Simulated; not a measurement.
NaNbO3 (P4/mbm, No. 127, 10 atoms in the cell; start mp-4419; a measured phase of this formula has another space group) was calculated with r²SCAN+rVV10 (plane waves, PAW).

Numerical settings: plane-wave cutoff 560 eV, 6×6×8 k mesh (along the axes of the cell as run), Fermi–Dirac smearing 0.01 eV, no spin polarisation, scalar-relativistic PAW data made under PBE.

Cell (relaxed at this level):

```
NaNbO3
1.0
    5.45710     0.00000     0.00000
    0.00000     5.45710     0.00000
    0.00000     0.00000     3.95609
Na Nb O
2 2 6
Direct
  0.00000   0.50000   0.50000
  0.50000   0.00000   0.50000
  0.50000   0.50000   0.00000
  0.00000   0.00000   0.00000
  0.80618   0.69382   0.00000
  0.19382   0.30618   0.00000
  0.30618   0.80618   0.00000
  0.69382   0.19382   0.00000
  0.00000   0.00000   0.50000
  0.50000   0.50000   0.50000
```

Question: Give the computed band gap, smallest direct gap on the k points sampled and Γ–Γ gap.

Answer: 
- band gap: 2.13 eV
- smallest direct gap on the k points sampled: 2.47 eV
- Γ–Γ gap: 2.74 eV

Spin–orbit coupling is not included.

The result took very roughly 40 core-seconds.

A start named mp-… is a Materials Project structure, which need not be a measured phase.
